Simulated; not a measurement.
Converging the k-point mesh at a smearing width of 0.02 eV: Zn (P-3m1, 2 atoms in the cell)

```
CELL_PARAMETERS angstrom
      1.33665    -2.31515     0.00000
      1.33665     2.31515     0.00000
      0.00000     0.00000     4.97475
ATOMIC_POSITIONS crystal
  Zn 0.33333 0.66667 0.26005
  Zn 0.66667 0.33333 0.75000
```

Level of theory: PBE (plane waves, PAW).

Base settings: basis.ecutwfc = 420 eV; kpoints.mp_grid.grid = 14 14 7; hamiltonian.xc = pbe; hamiltonian.pseudopotentials = {kind: paw} (the program's default PAW files); scf.occupations.method = gaussian; scf.occupations.width = 0.1 eV.

In this ladder: scf.occupations.width = 0.02 eV.

Only quantities that move along the ladder and can be compared are tabulated.

The count of work is k-points × plane waves × bands × iterations; it is no time. 

The starting cell has typed, rounded lattice constants, without a prior relaxation at this level. Its lattice was rescaled by up to half a per cent. One atom was moved a little off its site on purpose. The program's pressure includes its estimate of the finite-basis (Pulay) stress.

Steps (kpoints.mp_grid.grid): 5 5 3; 6 6 3; 7 7 4; 9 9 4; 11 11 5; 13 13 6; 15 15 7; 19 19 9; 23 23 11; 27 27 13; 33 33 16.

Problem. What is the coarsest kpoints.mp_grid.grid that holds the pressure within 0.05 GPa of the last step, with all finer ones?

Solution. 23 23 11, at 0.30 of the last step's count of work; the step before is off by 0.08 GPa.

Problem. What is the coarsest kpoints.mp_grid.grid that holds the free energy within 5 meV/atom of the last step, with all finer ones?

Solution. 15 15 7, at 0.088 of the last step's count of work; the step before is off by 8.0 meV/atom.

Problem. What is the coarsest kpoints.mp_grid.grid that holds the forces within 0.02 eV/Å of the last step, with all finer ones?

Solution. 7 7 4, at 0.015 of the last step's count of work; the step before is off by 0.056 eV/Å.

| kpoints.mp_grid.grid | free energy less the last step's (meV/atom) | pressure (GPa) | largest difference of a force vector from the last step's (eV/Å) | count of work / last |
|---|---|---|---|---|
| 5 5 3 | 4.60 | -0.31 | 0.056 | 0.0064 |
| 6 6 3 | 9.69 | -0.98 | 0.056 | 0.0091 |
| 7 7 4 | -30.74 | -1.31 | 0.011 | 0.015 |
| 9 9 4 | 25.86 | -1.30 | 0.015 | 0.023 |
| 11 11 5 | 8.07 | -0.95 | 0.003 | 0.036 |
| 13 13 6 | -7.95 | -1.24 | 0.007 | 0.060 |
| 15 15 7 | -1.69 | -1.16 | 0.010 | 0.088 |
| 19 19 9 | 0.34 | -1.07 | 0.003 | 0.17 |
| 23 23 11 | 0.97 | -1.13 | 0.004 | 0.30 |
| 27 27 13 | -0.80 | -1.14 | 0.004 | 0.47 |
| 33 33 16 | 0.00 | -1.15 | 0.000 | 1.0 |

Keys are those of the program.
